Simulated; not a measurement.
Charge-transition levels above the valence-band maximum in diamond (eV), with each charge state at its own geometry relaxed with PBE, evaluated with PBE, r2SCAN. Host gaps: PBE 4.13 eV, r2SCAN 4.34 eV. Cell and caveats: 64-site cell; 2×2×2 shifted k-points; charged states image-corrected; corrections reach 2.2 eV, so highly charged states may be off by several tenths; flagged in the runs: for some of the defects a doubtful potential alignment, a strain field that reaches the edge of the cell. The rows are drawn at random from this host's settled ones; left out are levels within 0.3 eV of a band edge at the highest level. For the C interstitial, the neutral state taken differs between the functionals: one started without moments in PBE, one started with moments and at another PBE geometry in r2SCAN. Its two rows therefore include a change of state as well as of functional.

| defect | PBE | r2SCAN |
|---|---|---|
| C vacancy + C vacancy + B interstitial (−1/−2) | 3.29 | 3.62 |
| Be interstitial (+2/+1) | 2.24 | 2.30 |
| Be interstitial (+1/0) | 2.26 | 2.45 |
| C interstitial (+1/0) | 0.85 | 0.66 |
| C interstitial (0/−1) | 3.41 | 3.86 |

PBE less r2SCAN: over the 5 rows with both numbers, mean -0.17 eV, median -0.19 eV, mean size 0.24 eV, from -0.45 to 0.19 eV.
